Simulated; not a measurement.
The parent structure is Cu in the fcc (Cu type) structure (space group Fm-3m, No. 225; a = 3.5184 Å; relaxed with 0.1 eV smearing). Axes: x, y, z lie along the cube axes.

Calculations: Kohn–Sham DFT with the LDA functional, run with PAW and 420 eV plane waves, scalar-relativistic without spin-orbit coupling.

For the base:

```
Item                             Value
-----------------------------  -------
Shortest interatomic distance  2.488 Å
```

The change: biaxial strain −0.83 %, plane normal [111], relaxed out of plane (Cartesian); in-plane vectors clamped, the third vector and the atoms free.

Q: What happens to the shortest interatomic distance?

A: The shortest interatomic distance decreases by 0.021 Å, from 2.488 Å to 2.467 Å.

Q: Estimate the effect on the energy relative to the base.

A: The energy goes up by 1.7 meV/atom.

Q: How does this affect the ratio −ε⊥/ε∥?

A: The ratio −ε⊥/ε∥ comes out as 0.75.

Whether these cells are dynamically stable was not tested. All final runs are without spin polarisation.
